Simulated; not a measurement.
Cu vacancy (V_Cu) in fcc Cu (start: the Cu site; 32-site cell, 6×6×6 shifted sampling), host crystal and elements as references (Δμ(Cu) = 0.00 eV; only phases computed here count, gases as isolated molecules at 0 K). All values below come from PBE, PAW (plane waves to 420 eV). In charge state 0 (not spin-polarised) the formation energy is 1.11 eV. The crystal has 8.36 × 10^22 Cu sites per cm³.

Question: Estimate the equilibrium concentration at 1300 K in the dilute limit, leaving out vibrational entropy and degeneracy.

Answer: kT = 0.1120 eV; c = N exp(−E_f / kT) = 8.36 × 10^22 × exp(−9.9) ≈ 4 × 10^18 cm^-3. An error of 0.2 eV in E_f moves this by a factor of 6.
